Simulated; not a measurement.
# zinc-blende BN: the defect Zr on the B site (Zr_B)

Level of theory: PBE, PAW (plane waves to 420 eV). A 2×2×2 supercell of 64 sites was used; the energies come from a 2×2×2 shifted sampling of its zone. Site at the start: the B site. Charged cells carry a point-charge image correction with potential alignment at far atoms. Dielectric constants: PBE linear response of the host. Host gap at this level: 4.46 eV. These values are not converged in cell size to better than tenths of an eV. The semilocal functional narrows the gap, so deep levels can fall outside it. Spin–orbit coupling is left out. Each state is the lowest found from its start.

Formation energies E_f are given with the Fermi level at the valence-band maximum. Chemical conditions: B-rich (Δμ(B) = 0.00 eV, Δμ(Zr) = -3.06 eV, bounded by ZrB2 (P6/mmm); only phases computed here count, gases as isolated molecules at 0 K); N-rich (Δμ(B) = -2.35 eV, Δμ(Zr) = -3.46 eV, bounded by rock-salt ZrN; only phases computed here count, gases as isolated molecules at 0 K). Reference phases: B: alpha boron, Zr: hcp Zr.

```csv
charge,moment (μB),largest move off a lattice site (Å),image correction with alignment (eV),"E_f, B-rich (eV)","E_f, N-rich (eV)"
+1†,not spin-polarised,0.34,1.13,–,–
0,1.0,0.42,0.00,13.81,11.87
−1*,not spin-polarised,0.46,–,–,–
```

* At this level the carrier isn't localised at the defect: at charge −1 electrons occupy the conduction band. Such a state is shallow or no state of the defect, and this cell gives it no level.

† Not settled in this cell, so no level is given: charge +1: a large or scattered potential alignment.

Flagged in the runs: a doubtful potential alignment, a strain field that reaches the edge of the cell.
